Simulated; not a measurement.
A run: WS2 with a change (two layers a cell, second shifted by a/√3 one way, start P-6m2); the program, r2SCAN+rVV10, PAW, cutoff 500 eV, no spin-orbit coupling.

Input:

Input:
```yaml
crystal:
  lattice:
    - [3.1717067048, 0, 0]
    - [-1.5858533524, 2.7467785797, 0]
    - [0, 0, 12.4814310217]
  atoms:
    - { symbol: S, position: [0.6666666667, 0.3333333333, 0.3748837109] }
    - { symbol: W, position: [0.3333333333, 0.6666666667, 0.5] }
    - { symbol: S, position: [0.6666666667, 0.3333333333, 0.6251162891] }
    - { symbol: S, position: [0, 0, 0.8748663368] }
    - { symbol: W, position: [0.6666666667, 0.3333333333, 0] }
    - { symbol: S, position: [0, 0, 0.1251336632] }
basis: { ecutwfc: 500, ecutrho_ratio: 4, xc_grid: 4, fft_grid_basis: typed }
kpoints: { mp_grid: { grid: [12, 12, 3] } }
hamiltonian:
  xc: r2scan
  dispersion: rvv10
  pseudopotentials: { kind: paw }
scf: { occupations: { method: fermi_dirac, width: 0.05 }, convergence: { dr2_threshold: 0.0000000006 } }
output: { forces: true, stress: true }
checkpoint: { write: state.ck, write_every: 1000 }
```

Output (explanatory and most iteration lines left out):

```
Pseudopotential: S, paw, valence charge 6
Pseudopotential: W, paw, valence charge 14
Crystal: 6 atoms, lattice volume = 108.738 Å³
Basis set: ecut = 500 eV, 2763 PW (Γ), exchange–correlation on 96×96×384 points (64 copies of the dense FFT grid, shifted against one another)
Bands: 32, of which v1, the nominal top of the filled ones, is band 26 counted from 1 (25 counted from 0)
Symmetry: 12 space group operations
Space group: P-6m2 (ITA 187), of the structure as read, at distance tolerance 4.8e-5 Å
k-points: 38 of 432 (time reversal used)
Functional: x = r2scan, c = r2scan + rvv10(b = 11.95, C = 0.0093); τ floored in thin density (d = 2e-4 eV/Å³)
SCF iter   1: F=—  HF=-24415.347242 eV  |F-HF|=—  |Δ(HF+E_count)|=         —  Δρ=8.00e-3  dr2=4.91e-2  dr2_τ=1.62e-1  ethr=1.77e-3  ⟨swp⟩=6.3  Hψ=5766  notcnv=0
SCF iter   2: F=—  HF=-24415.482910 eV  |F-HF|=—  |Δ(HF+E_count)|=   1.36e-1  Δρ=4.60e-3  dr2=1.77e-2  dr2_τ=1.97e-3  ethr=9.43e-5  ⟨swp⟩=2.0  Hψ=2405  notcnv=0  defer=27
SCF 1 converged in 10 iterations: F = -24415.489304 eV  dr2 = 4.63e-11
SCF converged after 10 iterations
Free energy (F): -24415.489304 eV
Internal energy: -24415.489304 eV  (E = F + TS)
E sigma→0 (E₀):  -24415.489304 eV
Entropy (-TS):   -0.000000 eV (-0.000 meV/atom)
Fermi energy:    11.781284 eV
--- Forces (eV/Å), atoms counted from 1 ---
  atom   1  S      0.00000000     0.00000000     0.00071105
  atom   2  W      0.00000000    -0.00000000     0.00000000
  atom   3  S      0.00000000    -0.00000000    -0.00071105
  atom   4  S     -0.00000000     0.00000000     0.00008837
  atom   5  W     -0.00000000    -0.00000000     0.00000000
  atom   6  S     -0.00000000     0.00000000    -0.00008837
--- Stress (GPa, compression-positive) ---
        0.001277       0.000000      -0.000000
        0.000000       0.001277      -0.000000
       -0.000000      -0.000000      -0.009055
  P = ⅓ Tr σ = -0.0022 GPa (-0.022 kbar)
```

Spin-orbit coupling, missing from the scalar runs, can matter with W. Stability against distortions was not tested. The cell was made from WS2 in the 2H-MoS2 type structure (space group P6_3/mmc, No. 194; layered, stacked along the Cartesian z axis) by this change: the layers are restacked (two layers a cell, second shifted by a/√3 one way, start P-6m2; a/√3 is a third of the long diagonal of a hexagonal layer's cell, and shifts in brackets are in units of the in-plane vectors) and relaxed.
